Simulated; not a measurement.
Start of a relaxation of GaAs/Al0.5In0.5P zinc blende (001) superlattice on GaAs (the alloy is one fixed pattern in a 16-atom cell, repeated, and so ordered):

```
CELL_PARAMETERS angstrom
      8.12834     0.00000     0.00000
      0.00000     8.12834     0.00000
      0.00000     0.00000    34.37418
ATOMIC_POSITIONS crystal
  Ga 0.00000 0.00000 0.00000
  Ga 0.00000 0.50000 0.00000
  Ga 0.50000 0.00000 0.00000
  Ga 0.50000 0.50000 0.00000
  As 0.25000 0.00000 0.04176
  As 0.25000 0.50000 0.04176
  As 0.75000 0.00000 0.04176
  As 0.75000 0.50000 0.04176
  Ga 0.25000 0.25000 0.08352
  Ga 0.25000 0.75000 0.08352
  Ga 0.75000 0.25000 0.08352
  Ga 0.75000 0.75000 0.08352
  As 0.00000 0.25000 0.12528
  As 0.00000 0.75000 0.12528
  As 0.50000 0.25000 0.12528
  As 0.50000 0.75000 0.12528
  Ga 0.00000 0.00000 0.16704
  Ga 0.00000 0.50000 0.16704
  Ga 0.50000 0.00000 0.16704
  Ga 0.50000 0.50000 0.16704
  As 0.25000 0.00000 0.20880
  As 0.25000 0.50000 0.20880
  As 0.75000 0.00000 0.20880
  As 0.75000 0.50000 0.20880
  Ga 0.25000 0.25000 0.25056
  Ga 0.25000 0.75000 0.25056
  Ga 0.75000 0.25000 0.25056
  Ga 0.75000 0.75000 0.25056
  As 0.00000 0.25000 0.29231
  As 0.00000 0.75000 0.29231
  As 0.50000 0.25000 0.29231
  As 0.50000 0.75000 0.29231
  Ga 0.00000 0.00000 0.33407
  Ga 0.00000 0.50000 0.33407
  Ga 0.50000 0.00000 0.33407
  Ga 0.50000 0.50000 0.33407
  As 0.25000 0.00000 0.37583
  As 0.25000 0.50000 0.37583
  As 0.75000 0.00000 0.37583
  As 0.75000 0.50000 0.37583
  Ga 0.25000 0.25000 0.41759
  Ga 0.25000 0.75000 0.41759
  Ga 0.75000 0.25000 0.41759
  Ga 0.75000 0.75000 0.41759
  As 0.00000 0.25000 0.45935
  As 0.00000 0.75000 0.45935
  As 0.50000 0.25000 0.45935
  As 0.50000 0.75000 0.45935
  In 0.00000 0.00000 0.50111
  Al 0.00000 0.50000 0.50111
  In 0.50000 0.00000 0.50111
  Al 0.50000 0.50000 0.50111
  P  0.25000 0.00000 0.54269
  P  0.25000 0.50000 0.54269
  P  0.75000 0.00000 0.54269
  P  0.75000 0.50000 0.54269
  Al 0.25000 0.25000 0.58426
  Al 0.25000 0.75000 0.58426
  In 0.75000 0.25000 0.58426
  In 0.75000 0.75000 0.58426
  P  0.00000 0.25000 0.62583
  P  0.00000 0.75000 0.62583
  P  0.50000 0.25000 0.62583
  P  0.50000 0.75000 0.62583
  In 0.00000 0.00000 0.66741
  Al 0.00000 0.50000 0.66741
  In 0.50000 0.00000 0.66741
  Al 0.50000 0.50000 0.66741
  P  0.25000 0.00000 0.70898
  P  0.25000 0.50000 0.70898
  P  0.75000 0.00000 0.70898
  P  0.75000 0.50000 0.70898
  Al 0.25000 0.25000 0.75056
  Al 0.25000 0.75000 0.75056
  In 0.75000 0.25000 0.75056
  In 0.75000 0.75000 0.75056
  P  0.00000 0.25000 0.79213
  P  0.00000 0.75000 0.79213
  P  0.50000 0.25000 0.79213
  P  0.50000 0.75000 0.79213
  In 0.00000 0.00000 0.83370
  Al 0.00000 0.50000 0.83370
  In 0.50000 0.00000 0.83370
  Al 0.50000 0.50000 0.83370
  P  0.25000 0.00000 0.87528
  P  0.25000 0.50000 0.87528
  P  0.75000 0.00000 0.87528
  P  0.75000 0.50000 0.87528
  Al 0.25000 0.25000 0.91685
  Al 0.25000 0.75000 0.91685
  In 0.75000 0.25000 0.91685
  In 0.75000 0.75000 0.91685
  P  0.00000 0.25000 0.95843
  P  0.00000 0.75000 0.95843
  P  0.50000 0.25000 0.95843
  P  0.50000 0.75000 0.95843
```

Calculation: PBE (plane waves to 420 eV, PAW). No spin–orbit coupling. Its k-point mesh 4×4×1, Fermi–Dirac width 0.01 eV.

Held fixed: cell quantities a, b, angles; free forces relaxed under 0.025 eV/Å.

Task: What does it relax into, and how much energy is released?

Result: The energy falls by 2.900 eV, and the end has space group Pmm2, which the start had and the run cannot lower.

```
CELL_PARAMETERS angstrom
      8.12834     0.00000     0.00000
      0.00000     8.12834     0.00000
      0.00000     0.00000    34.32069
ATOMIC_POSITIONS crystal
  Ga 0.00426 0.00000 0.99778
  Ga 0.00424 0.50000 0.99884
  Ga 0.49574 0.00000 0.99778
  Ga 0.49576 0.50000 0.99884
  As 0.25000 0.00000 0.04079
  As 0.25000 0.50000 0.04152
  As 0.75000 0.00000 0.03867
  As 0.75000 0.50000 0.03938
  Ga 0.25000 0.24943 0.08253
  Ga 0.25000 0.75057 0.08253
  Ga 0.75000 0.24945 0.08110
  Ga 0.75000 0.75055 0.08110
  As 0.99855 0.24973 0.12363
  As 0.99855 0.75027 0.12363
  As 0.50145 0.24973 0.12363
  As 0.50145 0.75027 0.12363
  Ga 0.99921 0.00000 0.16544
  Ga 0.99921 0.50000 0.16546
  Ga 0.50079 0.00000 0.16544
  Ga 0.50079 0.50000 0.16546
  As 0.25000 0.00000 0.20701
  As 0.25000 0.50000 0.20724
  As 0.75000 0.00000 0.20729
  As 0.75000 0.50000 0.20752
  Ga 0.25000 0.24932 0.24906
  Ga 0.25000 0.75068 0.24906
  Ga 0.75000 0.24932 0.24912
  Ga 0.75000 0.75068 0.24912
  As 0.99977 0.24878 0.29091
  As 0.99977 0.75122 0.29091
  As 0.50023 0.24878 0.29091
  As 0.50023 0.75122 0.29091
  Ga 0.99945 0.00000 0.33334
  Ga 0.99943 0.50000 0.33213
  Ga 0.50055 0.00000 0.33334
  Ga 0.50057 0.50000 0.33213
  As 0.25000 0.00000 0.37507
  As 0.25000 0.50000 0.37327
  As 0.75000 0.00000 0.37579
  As 0.75000 0.50000 0.37401
  Ga 0.25000 0.25342 0.41584
  Ga 0.25000 0.74658 0.41584
  Ga 0.75000 0.25343 0.41694
  Ga 0.75000 0.74657 0.41694
  As 0.00261 0.26081 0.45798
  As 0.00261 0.73919 0.45798
  As 0.49739 0.26081 0.45798
  As 0.49739 0.73919 0.45798
  In 0.00554 0.00000 0.50345
  Al 0.00436 0.50000 0.50215
  In 0.49446 0.00000 0.50345
  Al 0.49564 0.50000 0.50215
  P  0.25000 0.00000 0.55074
  P  0.25000 0.50000 0.54319
  P  0.75000 0.00000 0.54585
  P  0.75000 0.50000 0.53820
  Al 0.25000 0.25818 0.58566
  Al 0.25000 0.74182 0.58566
  In 0.75000 0.25974 0.58663
  In 0.75000 0.74026 0.58663
  P  0.01536 0.26434 0.62750
  P  0.01536 0.73566 0.62750
  P  0.48464 0.26434 0.62750
  P  0.48464 0.73566 0.62750
  In 0.00979 0.00000 0.66908
  Al 0.00872 0.50000 0.66880
  In 0.49021 0.00000 0.66908
  Al 0.49128 0.50000 0.66880
  P  0.25000 0.00000 0.71755
  P  0.25000 0.50000 0.71050
  P  0.75000 0.00000 0.71052
  P  0.75000 0.50000 0.70348
  Al 0.25000 0.25878 0.75224
  Al 0.25000 0.74122 0.75224
  In 0.75000 0.25981 0.75197
  In 0.75000 0.74019 0.75197
  P  0.01432 0.26542 0.79352
  P  0.01432 0.73458 0.79352
  P  0.48568 0.26542 0.79352
  P  0.48568 0.73458 0.79352
  In 0.01006 0.00000 0.83436
  Al 0.00843 0.50000 0.83542
  In 0.48994 0.00000 0.83436
  Al 0.49157 0.50000 0.83542
  P  0.25000 0.00000 0.88273
  P  0.25000 0.50000 0.87782
  P  0.75000 0.00000 0.87499
  P  0.75000 0.50000 0.87023
  Al 0.25000 0.25419 0.91879
  Al 0.25000 0.74581 0.91879
  In 0.75000 0.25524 0.91736
  In 0.75000 0.74476 0.91736
  P  0.01127 0.25256 0.95970
  P  0.01127 0.74744 0.95970
  P  0.48873 0.25256 0.95970
  P  0.48873 0.74744 0.95970
```
